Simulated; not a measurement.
Unnamed-code run on SrCl2 (Fm-3m, 3 atoms in the cell): self-consistent single point.

Level of theory: PBEsol, PAW files made with PBE (plane waves; the unnamed code).

```xyz
3
Lattice="0.0000 3.4997 3.4997 3.4997 0.0000 3.4997 3.4997 3.4997 0.0000" Properties=species:S:1:pos:R:3 pbc="T T T"
Sr     0.0000     0.0000     0.0000
Cl     5.2496     5.2496     5.2496
Cl     1.7499     1.7499     1.7499
```

Reference input (self-consistent single point, DFT, LDA (PW92), plane waves, PAW files made with PBE): basis.ecutwfc = 420 eV; kpoints.mp_grid.grid = 8 8 8; hamiltonian.xc = lda; hamiltonian.pseudopotentials = {kind: paw} (the program's default PAW files); scf.occupations.method = fermi_dirac; scf.occupations.width = 0.01 eV. This run's input differs from it in these lines:

Unnamed-code input:
```diff
@@ -14,3 +14,3 @@
 hamiltonian:
-  xc: lda
+  xc: pbesol
   pseudopotentials: { paw: { folder: ./paw }, kind: paw }
```

Output (repeated stretches shortened):

```
SCF iter   1: F=—  HF=-5622.542728 eV  |F-HF|=—  |Δ(HF+E_count)|=         —  Δρ=4.24e-2  dr2=2.90e0  ethr=3.10e-3  ⟨swp⟩=10.4  Hψ=3661  notcnv=0
all-band conjugate gradients solve this SCF's bands
preconditioner: auto → none
SCF iter   2: F=—  HF=-5621.404784 eV  |F-HF|=—  |Δ(HF+E_count)|=    1.14e0  Δρ=1.23e-2  dr2=1.91e-1  ethr=3.10e-3  ⟨swp⟩=4.7  Hψ=1387  notcnv=0
SCF iter   3: F=—  HF=-5621.364433 eV  |F-HF|=—  |Δ(HF+E_count)|=   4.04e-2  Δρ=4.83e-3  dr2=1.95e-2  ethr=7.97e-4  ⟨swp⟩=2.0  Hψ=756  notcnv=0
SCF iter   4: F=—  HF=-5621.371002 eV  |F-HF|=—  |Δ(HF+E_count)|=   6.57e-3  Δρ=1.49e-3  dr2=1.79e-3  ethr=8.14e-5  ⟨swp⟩=3.5  Hψ=906  notcnv=0
SCF iter   5: F=—  HF=-5621.372595 eV  |F-HF|=—  |Δ(HF+E_count)|=   1.59e-3  Δρ=1.73e-4  dr2=2.99e-5  ethr=7.47e-6  ⟨swp⟩=3.1  Hψ=928  notcnv=0
SCF iter   6: F=—  HF=-5621.372651 eV  |F-HF|=—  |Δ(HF+E_count)|=   5.61e-5  Δρ=1.80e-5  dr2=3.33e-7  ethr=1.25e-7  ⟨swp⟩=2.3  Hψ=882  notcnv=0
SCF iter   7: F=-5621.372651 eV  HF=-5621.372651 eV  |F-HF|=6.55e-10  |Δ(HF+E_count)|=   1.09e-8  Δρ=2.68e-6  dr2=3.66e-9  ethr=4.17e-10  ⟨swp⟩=8.5  Hψ=2910  notcnv=0
SCF 1 converged in 7 iterations: F = -5621.372651 eV  dr2 = 3.66e-9
Free energy (F): -5621.372651 eV
Internal energy: -5621.372651 eV  (E = F + TS)
E sigma→0 (E₀):  -5621.372651 eV
Fermi energy:    5.500318 eV
--- Forces (eV/Å), atoms counted from 1 ---
  atom   1  Sr    -0.00000000     0.00000000     0.00000000
   [... zero for the other atoms too ...]
--- Stress (GPa, compression-positive) ---
       -1.371574       0.000000       0.000000
        0.000000      -1.371574      -0.000000
        0.000000       0.000000      -1.371574
  P = ⅓ Tr σ = -1.3716 GPa (-13.716 kbar)
  The stress holds the Pulay correction. Without it, at fixed plane waves, as pw.x and ABINIT print it: P = -1.3755 GPa
```

The run converged in 7 iterations. Against the reference run the pressure goes from -3.13 to -1.37 GPa and the gap on the mesh goes from 4.845 to 5.108 eV.

The starting cell comes from a database of computed structures (which also holds hypothetical and non-ambient phases and stackings), without a prior relaxation at this level. The unnamed code's pressure includes its estimate of the finite-basis (Pulay) stress.
